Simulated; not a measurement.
Start from Be2C (space group Fm-3m, No. 225).

```
Be2C
1.0
    0.00000     2.15532     2.15532
    2.15532     0.00000     2.15532
    2.15532     2.15532     0.00000
Be C
2 1
Cartesian
  1.07766   1.07766   1.07766
  3.23298   3.23298   3.23298
  0.00000   0.00000   0.00000
```

Cartesian axes are those of the cell as printed.

The values are results of PBEsol (PAW; 420 eV plane waves; no spin-orbit coupling), not measurements.

It is then changed as follows: the cell is compressed by 3.00 % along z with no lateral relaxation; the atoms relax in the strained cell.

Predict the stress tensor and what it implies for the stiffness.

Stress of the strained cell less that of the base (GPa, compression positive):
```
   0.77    0.00    0.00
   0.00    0.77    0.00
   0.00    0.00   18.48
```

Then −Δσ_ii/ε with ε = -0.0300 gives secant stiffness values (nonlinear terms included at this strain): C33 ≈ 616 GPa, C13 ≈ 26 GPa and C23 ≈ 26 GPa.

As a check, the harmonic strain energy −½ V₀ Δσ:ε is 12 meV/atom; the computed energy rise is 11 meV/atom.

Stability against distortions was not tested.
